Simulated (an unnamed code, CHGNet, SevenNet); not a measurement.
# ZrSi2 (Cmcm, No. 63): properties by level of theory

Reference values: formation enthalpy -0.625 ± 0.02 eV/atom (measured, 298 K, copied from a table, unchecked, no zero-point or thermal correction; as tabulated in Wang et al. (2021), doi:10.1038/s41598-021-94550-5).

| level (code) | equilibrium volume per atom (Å³/atom) | enthalpy of formation (eV/atom) |
|---|---|---|
| CHGNet-r²SCAN (CHGNet) | 16.79 | -0.695 |
| SevenNet-0 (SevenNet) | 16.90 | -0.651 |
| SevenNet-l3i5 (SevenNet) | 16.86 | -0.649 |
| LDA (unnamed code) | 16.02 | -0.761 |
| PBE (unnamed code) | 16.80 | -0.665 |
| PBEsol (unnamed code) | 16.31 | -0.761 |

Machine-learned potentials (CHGNet-r²SCAN, SevenNet-0, SevenNet-l3i5) are trained on DFT data, which may include these solids.

Caveats: the relaxation could not lower the start's symmetry, so the cell can be a saddle point above a distorted one (CHGNet-r²SCAN, SevenNet-0, SevenNet-l3i5, LDA, PBE, PBEsol). The unnamed code's density-functional and Hartree–Fock values are scalar-relativistic unless marked +SOC, with PAW data made under PBE.

The unnamed code is a program for electronic structure.
